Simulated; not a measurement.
4 layers of WSe2, started at parallel, shifted by (1/3,2/3) (WSe2 trigonal-prismatic (1H); facing atoms over hollows or bridges)

Values marked by level come from PBE+D3(BJ) (plane waves to 420 eV, PAW); PBE+D3(BJ) with spin-orbit coupling (plane waves to 420 eV, PAW). Geometries and values that name no level are of the first. Values not marked SOC have no spin–orbit coupling. Its k-point mesh 12×12×1, Fermi–Dirac width 0.01 eV. A dipole correction is on.

The gap between facing atomic planes is 3.03, 3.03, 3.03 Å and the step of the vacuum level across the stack (top less bottom) is -0.21 eV. The PBE gap over the mesh and listed points off it comes out as 1.03 eV, indirect (lowest direct gap 1.46 eV) and the valence and conduction edges under the vacuum level of the lower face comes out as 4.86 and 3.83 eV. The PBE+SOC gap at the same geometry is 0.91 eV.

```yaml
crystal:
  lattice:
    - [3.28548, 0.00000, 0.00000]
    - [-1.64274, 2.84531, 0.00000]
    - [0.00000, 0.00000, 40.74000]
  atoms:
    - { symbol: Se, position: [0.66667, 0.33333, 0.22329] }
    - { symbol: W, position: [0.33333, 0.66667, 0.26464] }
    - { symbol: Se, position: [0.66667, 0.33333, 0.30590] }
    - { symbol: Se, position: [0.00000, 0.00000, 0.38027] }
    - { symbol: W, position: [0.66667, 0.33333, 0.42157] }
    - { symbol: Se, position: [0.00000, 0.00000, 0.46280] }
    - { symbol: Se, position: [0.33333, 0.66667, 0.53718] }
    - { symbol: W, position: [0.00000, 0.00000, 0.57848] }
    - { symbol: Se, position: [0.33333, 0.66667, 0.61971] }
    - { symbol: Se, position: [0.66667, 0.33333, 0.69408] }
    - { symbol: W, position: [0.33333, 0.66667, 0.73538] }
    - { symbol: Se, position: [0.66667, 0.33333, 0.77671] }
```
